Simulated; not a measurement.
Cubic perovskite CsHgCl3 was calculated with rVV10 (plane waves, PAW).

Settings: plane-wave cutoff 520 eV, 10×10×10 k mesh, Fermi–Dirac smearing 0.05 eV, scalar-relativistic PAW data made under PBE.

Equation-of-state points:

```csv
V (Å³/atom),E − E_lowest (meV/atom),P (GPa)
28.827,12.96,2.406
29.441,5.51,1.504
30.054,1.32,0.705
30.667,0.00,-0.003
31.281,1.23,-0.629
31.894,4.72,-1.183
32.507,10.21,-1.672
```

### Question
Fit the third-order Birch–Murnaghan equation and give B0 and B′.

### Answer
V0 = 30.665 Å³/atom, B0 = 33.3 GPa, B′ = 5.1 (fit to the energies at full precision).

Measured, for comparison: equilibrium volume per atom 31.67 Å³/atom (temperature not stated, no zero-point or thermal correction; as tabulated in Moreira and Dias (2007), arXiv:cond-mat/0703451). Computed (rounded) less measured: equilibrium volume per atom -3.2 %.

Note: the relaxation could not lower the start's symmetry, so the cell can be a saddle point above a distorted one.

Spin–orbit coupling is not included; it can open a gap where bands touch, and shift volumes and moduli.

The computed numbers hold no vibrational or temperature effects.

The program is an electronic-structure code.
